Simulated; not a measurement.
Consider the formation energy of AgI (wurtzite, P6₃mc) from the elements. Reaction: I (Cmce) + Ag (fcc) → AgI (wurtzite). The sign is products less reactants. The value is per atom of the solid.

AgI (wurtzite, P6₃mc), 4 atoms in the cell, k-point mesh 12×12×6 on the run's own vectors.
AgI has the hexagonal space group P6₃mc (No. 186), the wurtzite structure, Pearson symbol hP4. Lattice parameters: a = 4.589 Å, b = 4.589 Å, c = 7.533 Å, α = 90.00°, β = 90.00°, γ = 120.00°. Ag on 2b has 4 I at 2.814 Å (tetrahedral). I on 2b is coordinated by 4 Ag at 2.814 Å (tetrahedral). (Neighbours: up to the widest gap in distance over summed covalent radii, below 1.35, at either atom; cation-cation and far metal-metal contacts left out.)

I (Cmce), 4 atoms in the cell, k-point mesh 10×10×4 on the run's own vectors. Conventional cell: a = 7.3477 Å, b = 4.4864 Å, c = 9.6503 Å, α = 90.00°, β = 90.00°, γ = 90.00°.

Ag (fcc, Fm-3m), 1 atom in the cell, k-point mesh 26×26×26 on the run's own vectors. Conventional cell: a = b = c = 4.0728 Å, α = β = γ = 90.00°.

Plane-wave PAW calculations with the program, its default PAW set, cutoff 420 eV, 500 eV for r2SCAN. The structures are at rest with PBE+D3(BJ); other levels are single points on them. HSE06 runs on coarser k-point meshes, mended by the PBE difference between the two meshes. Some cells are metallic or hold partly filled levels, where a hybrid on a coarse mesh is less sure. Neutral cells; Fermi-Dirac smearing of at most 0.10 eV in the solids, energies taken to zero width. The lattices are those relaxed with PBE+D3(BJ), so at other levels the solids can be strained, which adds to the spread. A dispersion term (D3(BJ), or D4 for r2SCAN) was computed beside these levels and is taken off wherever the name lacks it. No zero-point or thermal terms. The runs are scalar-relativistic, without spin-orbit coupling.

### Question
What value does r2SCAN+D4 give?

### Answer
-0.28 eV/atom, for I (Cmce) + Ag (fcc) → AgI (wurtzite).

### Question
What do the other levels give, and how wide is the spread?

### Answer
```csv
Functional,value (eV/atom),less r2SCAN+D4
PBE,-0.29,-0.01
r2SCAN,-0.31,-0.03
HSE06,-0.44,-0.16
```

The levels span 0.16 eV/atom, from HSE06 (-0.44) to r2SCAN+D4 (-0.28).
